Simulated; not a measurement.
Starting structure for a constructed model of the (0001) surface of hcp Ru, a layer of Zn in place of the second plane (bottom of the slab: a bare face, its two planes held).

```xyz
6
Lattice="2.7214 0.0000 0.0000 -1.3607 2.3568 0.0000 0.0000 0.0000 26.5000" Properties=species:S:1:pos:R:3 pbc="T T T"
Ru     1.3607     0.7856     8.0277
Ru     0.0000     1.5712    10.1742
Ru     1.3607     0.7856    12.3207
Ru     0.0000     1.5712    14.4673
Zn     1.3607     0.7856    16.4698
Ru     0.0000     1.5712    18.4723
```

Calculation: PBE (plane waves to 420 eV, PAW).

Model: 6-atom slab, 10.4 Å thick at the start with caps and adatoms (thin: gaps and levels are the slab's own), 16x16x1 mesh, Fermi-Dirac 0.1 eV, dipole correction, 2 atoms held, the rest relaxed; symmetry of the start imposed; no spin, no spin-orbit, no U. Held atoms (counted from 1): 1, 2.

Problem. Which atoms move most when this structure relaxes, how far, and what energy is gained?

Solution. the energy falls by 0.22 eV. In PBE it lies 0.20 eV a 1x1 cell over the lowest computed structure of the same composition (a layer of Zn in place of the third plane). Moves over a fifth of the largest (Å, atoms counted from 1):

```tsv
atom	Δx	Δy	Δz
Ru6	0.00	0.00	0.29
Zn5	0.00	0.00	0.16
Ru4	0.00	0.00	-0.06
```

Path of the relaxation:

| step | E − E_final (eV) | largest force component (eV/Å) |
|---|---|---|
| 1 | 0.219 | 1.783 |
| 2 | 0.017 | 0.195 |
| 3 | 0.000 | 0.046 |
| 4 | 0.000 | 0.009 |
